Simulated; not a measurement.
## BiOF: pressure series

Base system: BiOF (space group P4/nmm, No. 129; a = 3.801 Å, c = 6.241 Å).

Cell and atoms are relaxed at each pressure.

Levels (PAW): PBE (420 eV, no spin-orbit coupling); PBEsol (420 eV, scalar-relativistic without spin-orbit coupling).

The base cell above is that of PBE; each level relaxes its own structures.

| case | lattice parameter a, PBE | lattice parameter a, PBEsol |
|---|---|---|
| pressure −2 GPa | 3.825 Å | 3.758 Å |
| pressure −1 GPa | 3.813 Å | 3.747 Å |
| pressure 3 GPa | 3.765 Å | 3.706 Å |
| pressure 7 GPa | 3.723 Å | 3.670 Å |
| pressure 15 GPa | 3.653 Å | 3.607 Å |
| pressure 30 GPa | 3.556 Å | 3.520 Å |
| pressure 50 GPa | 3.465 Å | 3.436 Å |
| pressure 75 GPa | 3.385 Å | 3.361 Å |
| pressure 100 GPa | 3.324 Å | 3.304 Å |

PBE lies above PBEsol in every row, by 0.020 Å to 0.067 Å. They put the cases in the same order.

Load acts through the strain it causes; cell and atoms are relaxed under it. Whether these cells are dynamically stable was not tested. Competing high-pressure phases were not computed.
